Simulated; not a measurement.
Input and output of a self-consistent single point for LaAlO3 (R-3c, 10 atoms in the cell) (unnamed code).

Computed with PBE, PAW files (plane waves; the unnamed code).

```yaml
crystal:
  lattice:
    - [2.64707, 1.52829, 4.30828]
    - [-2.64707, 1.52829, 4.30828]
    - [0.00000, -3.05658, 4.30828]
  atoms:
    - { symbol: La, position: [0.25000, 0.25000, 0.25000] }
    - { symbol: La, position: [0.75000, 0.75000, 0.75000] }
    - { symbol: Al, position: [0.00000, 0.00000, 0.00000] }
    - { symbol: Al, position: [0.50000, 0.50000, 0.50000] }
    - { symbol: O, position: [0.78173, 0.25000, 0.71827] }
    - { symbol: O, position: [0.21827, 0.75000, 0.28173] }
    - { symbol: O, position: [0.71827, 0.78173, 0.25000] }
    - { symbol: O, position: [0.28173, 0.21827, 0.75000] }
    - { symbol: O, position: [0.25000, 0.71827, 0.78173] }
    - { symbol: O, position: [0.75000, 0.28173, 0.21827] }
```

Reference input (self-consistent single point, DFT, HSE06, plane waves, PAW files made with PBE): basis.ecutwfc = 420 eV; kpoints.mp_grid.grid = 4 4 4; hamiltonian.xc = hse06; hamiltonian.pseudopotentials = {kind: paw} (the program's default PAW files); scf.occupations.method = fermi_dirac; scf.occupations.width = 0.05 eV. This run's input differs from it in these lines:

Unnamed-code input:
```diff
@@ -22,3 +22,3 @@
 hamiltonian:
-  xc: hse06
+  xc: pbe
   pseudopotentials: { paw: { folder: ./paw }, kind: paw }
```

Output (repeated stretches shortened):

```
SCF iter   1: F=—  HF=-16998.491654 eV  |F-HF|=—  |Δ(HF+E_count)|=         —  Δρ=5.08e-2  dr2=3.23e0  ethr=3.10e-3  ⟨swp⟩=4.2  Hψ=2131  notcnv=0
all-band conjugate gradients solve this SCF's bands
preconditioner: auto → Resta (q_TF=auto, 2.514 Å⁻¹)
SCF iter   2: F=—  HF=-16998.118240 eV  |F-HF|=—  |Δ(HF+E_count)|=   3.73e-1  Δρ=2.99e-2  dr2=1.06e0  ethr=3.10e-3  ⟨swp⟩=3.5  Hψ=1166  notcnv=0  defer=40
   [... lines left out ...]
SCF iter   5: F=—  HF=-16997.898934 eV  |F-HF|=—  |Δ(HF+E_count)|=   2.44e-3  Δρ=6.05e-4  dr2=2.53e-4  ethr=1.79e-5  ⟨swp⟩=2.1  Hψ=889  notcnv=0  defer=49
SCF iter   6: F=—  HF=-16997.898952 eV  |F-HF|=—  |Δ(HF+E_count)|=   1.80e-5  Δρ=9.50e-5  dr2=7.45e-6  ethr=3.95e-7  ⟨swp⟩=2.0  Hψ=884  notcnv=0  defer=49
SCF iter   7: F=—  HF=-16997.898868 eV  |F-HF|=—  |Δ(HF+E_count)|=   8.44e-5  Δρ=1.48e-5  dr2=1.70e-7  ethr=1.16e-8  ⟨swp⟩=2.1  Hψ=830  notcnv=0  defer=49
SCF iter   8: F=-16997.898868 eV  HF=-16997.898868 eV  |F-HF|=3.27e-9  |Δ(HF+E_count)|=   1.13e-7  Δρ=3.01e-6  dr2=8.95e-9  ethr=1.56e-10  ⟨swp⟩=13.0  Hψ=2820  notcnv=0
SCF 1 converged in 8 iterations: F = -16997.898868 eV  dr2 = 8.95e-9
Free energy (F): -16997.898868 eV
Internal energy: -16997.898868 eV  (E = F + TS)
E sigma→0 (E₀):  -16997.898868 eV
Fermi energy:    13.948372 eV
--- Forces (eV/Å), atoms counted from 1 ---
  atom   1  La    -0.00000000    -0.00000000    -0.00000000
  atom   2  La     0.00000000    -0.00000000     0.00000000
  atom   3  Al     0.00000000     0.00000000     0.00000000
  atom   4  Al     0.00000000     0.00000000    -0.00000000
  atom   5  O     -0.01406330    -0.02435835    -0.00000000
  atom   6  O      0.01406330     0.02435835     0.00000000
  atom   7  O      0.02812659     0.00000000     0.00000000
  atom   8  O     -0.02812659    -0.00000000    -0.00000000
  atom   9  O     -0.01406330     0.02435835     0.00000000
  atom  10  O      0.01406330    -0.02435835    -0.00000000
--- Stress (GPa, compression-positive) ---
       13.718383       0.000000       0.000000
        0.000000      13.718383       0.000000
        0.000000       0.000000      13.362374
  P = ⅓ Tr σ = 13.5997 GPa (135.997 kbar)
  The stress holds the Pulay correction. Without it, at fixed plane waves, as pw.x and ABINIT print it: P = 13.1849 GPa
```

The run converged in 8 iterations. Against the reference run the pressure goes from 7.73 to 13.60 GPa, the largest force hardly changes (0.031 to 0.028 eV/Å) and the gap on the mesh goes from 5.472 to 4.010 eV.

The starting cell comes from a database of computed structures (which also holds hypothetical and non-ambient phases and stackings), without a prior relaxation at this level. Its lattice was rescaled by a random factor within 2.5 % of one. With a pressure of about 14 GPa the cell is away from its equilibrium volume at this level. The unnamed code's pressure includes its estimate of the finite-basis (Pulay) stress.
